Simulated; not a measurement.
Base system: KTaO$_{3}$ in the cubic perovskite structure (space group Pm-3m, No. 221; a = 4.023 Å).

The change: a hydrostatic pressure of 1.8 GPa.

Levels (PAW, earlier PAW set): PBE (420 eV, no spin-orbit coupling); PBE+SOC (420 eV, with spin-orbit coupling).

The geometry is relaxed with PBE.

PBE lowest conduction level above the VBM at special points: Γ 2.19 eV; X 2.34 eV; M 4.98 eV; R 6.36 eV

Q: How does going to PBE+SOC change the lowest conduction level above the VBM at special points, hole mass and electron mass?

A: The lowest conduction level above the VBM at special points changes from Γ 2.19 eV; X 2.34 eV; M 4.98 eV; R 6.36 eV to Γ 2.05 eV; X 2.33 eV; M 4.83 eV; R 6.21 eV; the hole mass (degenerate bands, along [100]) amounts to 1.0, 2.8 mₑ (at R); the electron mass (degenerate bands, along [100]) is 0.27, 0.75 mₑ (at Γ).

Single points use the geometry relaxed with PBE. Differences between runs with and without spin-orbit coupling are approximate. Spin-orbit coupling, missing from the scalar runs, can matter with Ta. The levels and masses belong to the bands next to the band gap. Load acts through the strain it causes; cell and atoms are relaxed under it. Masses are band curvatures over ±0.01 Å⁻¹ around the edge. Whether these cells are dynamically stable was not tested.
